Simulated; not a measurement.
A (0001) superlattice of 6 layers of AlN and 6 of GaN (both in the wurtzite type), in-plane lattice that of AlN; the cell holds Al6N12Ga6. The layers are 15.1 Å (AlN) and 15.9 Å (GaN) thick, and the averaged potential energy of an electron has a slope of +4.9 MV/cm × e in AlN.

Calculation: PBE (plane waves to 420 eV, PAW). Scalar-relativistic, without spin–orbit coupling. Its k-point mesh 9×9×1, Fermi–Dirac width 0.01 eV.

What slope does periodicity ask of GaN, and what drop builds up across AlN?

The potential must return over a period, so the slope in GaN is −(+4.9) × 15.1 / 15.9 = -4.7 MV/cm × e if the steps at the two interfaces cancel; the supercell shows -4.3. The drop across AlN is 0.74 eV.
